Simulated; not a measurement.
Consider the energy change from cell B to cell A (net 1 Fe added, other atoms rearranged, in a slab cell with one atom a plane). Reaction: cell B + Fe (bcc) → cell A. Negative: the products are lower in energy.

Cell A: a stack of composition Fe5Cu6 built on Cu (fcc, Fm-3m) (100), with 6 atoms on that crystal's sites, 11 atoms, square cell of 2.57 Å (6.6 Å²), symmetry P4mm within 0.02 Å, 18.3 Å thick under 16 Å of vacuum, in-plane vectors held at the crystal's, which may strain the added film; planes from bottom to top: Cu × 6 | Fe × 5; spin state with PBE: parallel moments, net moment 13.3 μB a cell, k-point mesh 18×18×1.
```
CELL_PARAMETERS angstrom
      2.56607     0.00000     0.00000
      0.00000     2.56607     0.00000
      0.00000     0.00000    34.14487
ATOMIC_POSITIONS crystal
  Cu 0.00000 0.00000 0.23381
  Cu 0.50000 0.50000 0.28531
  Cu 0.00000 0.00000 0.33866
  Cu 0.50000 0.50000 0.39181
  Cu 0.00000 0.00000 0.44487
  Cu 0.50000 0.50000 0.49821
  Fe 0.00000 0.00000 0.55215
  Fe 0.50000 0.50000 0.60711
  Fe 0.00000 0.00000 0.66187
  Fe 0.50000 0.50000 0.71660
  Fe 0.00000 0.00000 0.76959
```

Cell B: a stack of composition Fe4Cu6 built on Cu (fcc, Fm-3m) (100), with 6 atoms on that crystal's sites, 10 atoms, square cell of 2.57 Å (6.6 Å²), symmetry P4mm within 0.02 Å, 16.4 Å thick under 16 Å of vacuum, in-plane vectors held at the crystal's, which may strain the added film; planes from bottom to top: Cu × 6 | Fe × 4; spin state with PBE: parallel moments, net moment 10.7 μB a cell, k-point mesh 18×18×1.
```xyz
10
Lattice="2.5661 0.0000 0.0000 0.0000 2.5661 0.0000 0.0000 0.0000 32.3304" Properties=species:S:1:pos:R:3 pbc="T T T"
Cu     1.2830     1.2830     8.0030
Cu     0.0000     0.0000     9.7613
Cu     1.2830     1.2830    11.5827
Cu     0.0000     0.0000    13.3975
Cu     1.2830     1.2830    15.2085
Cu     0.0000     0.0000    17.0294
Fe     1.2830     1.2830    18.8713
Fe     0.0000     0.0000    20.7419
Fe     1.2830     1.2830    22.6230
Fe     0.0000     0.0000    24.4332
```

Reference: Fe (bcc, Im-3m), 1 atom in the cell; spin state with PBE: net moment 2.2 μB a cell, k-point mesh 30×30×30 on the run's own vectors. Conventional cell: a = b = c = 2.832 Å, α = β = γ = 90.00°.

Plane-wave PAW calculations with the program, its PAW set soft_1, cutoff 420 eV. The structures are at rest with PBE, within the held lattices. Neutral cells; Fermi-Dirac smearing of at most 0.10 eV in the solids, energies taken to zero width. A dispersion term (D3(BJ), or D4 for r2SCAN) was computed beside these levels and is taken off wherever the name lacks it. Space groups of crystals are read within 0.01 Å. Nuclei at rest; no vibrational terms. Cells are local rest points, mostly with their start's symmetry. Spin states are those reached from the starting moments, not proven ground states. No correction for cell size. Cell A has symmetry P4mm within 0.02 Å and got no random move, so less symmetric positions, which may lie lower, weren't tried. Cell B has symmetry P4mm within 0.02 Å and got no random move, so less symmetric positions, which may lie lower, weren't tried.

Give the value at the level PBE.

0.17 eV, for cell B + Fe (bcc) → cell A.
